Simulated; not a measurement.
Terminations of the (113) surface of germanium, measured from the surface '1 pair of surface atoms bonded, H on every dangling bond'. Atoms come from or go to: B: alpha boron, Cl: ½ Cl2(g), Ge: germanium, H: ½ H2(g), P: black phosphorus, Si: silicon. ΔE is the energy of forming the row's surface from that one (negative: more stable at these reservoirs); the vacuum level's shift is aligned on the shared bottom. No zero-point or thermal terms. These are constructed structures in small cells; real faces may alloy, dewet or reconstruct in larger ones, and not all known structures of the face are among them. Slabs of about 14 Å with all that they carry, Fermi-Dirac smearing of 0.025 eV. Bottom of the slabs: built like the top, H on every dangling bond, free. Relaxed from the named starts with such symmetry as they have, on meshes of like density; energies extrapolated to zero smearing; no spin-orbit coupling, no U. Spin-polarised runs, if any, are marked in brackets, and their order is one that fits the cell; the others ran without spin. Where a second, spin-polarised start was run, the lower counts. A dash marks a value that is undefined for that row (no clear gap, or no work function of a gapped slab) or was not read reliably on its mesh.

The numbers are results of PBE (plane waves to 420 eV, PAW), not measurements.

```csv
surface,atoms added per 1x1,ΔE per 1x1 (eV),slab gap (eV),shift of the vacuum level (eV),work function (eV)
"1 pair of surface atoms bonded, Si on one of 4 atoms of the third shell, H on every dangling bond","-0.5 Ge, +0.5 Si",___,0.78,-0.01,–
"1 pair of surface atoms bonded, Si on one of 4 atoms under the surface, Cl on every dangling bond","+2 Cl, -0.5 Ge, -2 H, +0.5 Si",-2.68,0.75,1.62,–
"1 pair of surface atoms bonded, H on a one-bond Ge at depth 0.4 Å, Cl on the other 3 dangling bonds","+1.5 Cl, -1.5 H",-2.11,0.77,1.40,–
"1 pair of surface atoms bonded, Si on the surface atoms and those under them, H on every dangling bond","-4 Ge, +4 Si",-0.04,___,0.01,–
"1 pair of surface atoms bonded, P on one of 4 surface atoms (three bonds, no cap there), H on every dangling bond elsewhere","-0.5 Ge, -0.5 H, +0.5 P",-0.04,0.71,0.17,–
"1 pair of surface atoms bonded, one Cl, on a one-bond Ge at depth 0.4 Å [spin start, no net moment]","+0.5 Cl, -2 H",0.00,–,0.63,5.14
"1 pair of surface atoms bonded, Si on all atoms bonded under the surface atoms, Cl on every dangling bond","+2 Cl, -2 Ge, -2 H, +2 Si",___,0.82,1.67,–
"unpaired: 0 pairs of surface atoms bonded, no caps (1 Ge–Ge bonds formed)",-2 H,0.87,–,0.15,–
"unpaired: 0 pairs of surface atoms bonded, H on every dangling bond (like top atoms buckled by 1.0 Å)",+1 H,0.14,0.78,-0.02,–
"1 pair of surface atoms bonded, Cl on both atoms of one pair (paired Ge at depth 0.0 Å), H elsewhere","+1 Cl, -1 H",-1.46,0.77,1.07,–
"1 pair of surface atoms bonded, Si on all atoms bonded under the surface atoms, no caps","-2 Ge, -2 H, +2 Si",1.02,0.45,0.11,–
"1 pair of surface atoms bonded, B on one of 4 surface atoms (three bonds, no cap there), H on every dangling bond elsewhere (1 B–Ge bonds formed)","+0.5 B, -0.5 Ge, -0.5 H",0.80,0.38,0.07,–
```

Task: Fill in the missing entries.

Result: 
- 1 pair of surface atoms bonded, Si on one of 4 atoms of the third shell, H on every dangling bond, ΔE per 1x1 (eV): 0.02
- 1 pair of surface atoms bonded, Si on the surface atoms and those under them, H on every dangling bond, slab gap (eV): 0.86
- 1 pair of surface atoms bonded, Si on all atoms bonded under the surface atoms, Cl on every dangling bond, ΔE per 1x1 (eV): -2.60
